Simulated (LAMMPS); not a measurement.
MD of HgSe (zinc blende) at zero pressure, 4096 atoms, as a liquid; each row is its own run.

All values are model results, not measurements: classical MD, pair style sw, file CdTeZnSeHgS0.sw, run in LAMMPS.

```csv
T (K),viscosity (mPa s)
740,4.29
1310,1.01
1360,1.17
1470,1.04
1680,0.700
```

**Question.** Fit an Arrhenius law, ln y = a + b / x, to these rows (x is the first column, y the second) and predict the run at x = 940.

**Answer.** Least squares gives a = -1.6227 and b = 2283. The slope times kB gives an activation energy of 0.20 eV. At x = 940 the fit predicts 2.24 mPa s. The run itself gave 2.6 ± 0.4 mPa s, so the fit is 15 % low, within the run's error.

Caution (row 740): enthalpy drifts during the constant-pressure average: a transition or slow ageing. Its viscosity may not be that of a settled liquid, and as the only cold row it largely sets the fitted slope.

Caution: a run this short can hold a crystal over, or a liquid under, the potential's own melting point, which these runs don't give.

Caution: the real compound melts congruently only under the pressure of its own vapour and loses its more volatile element when open.
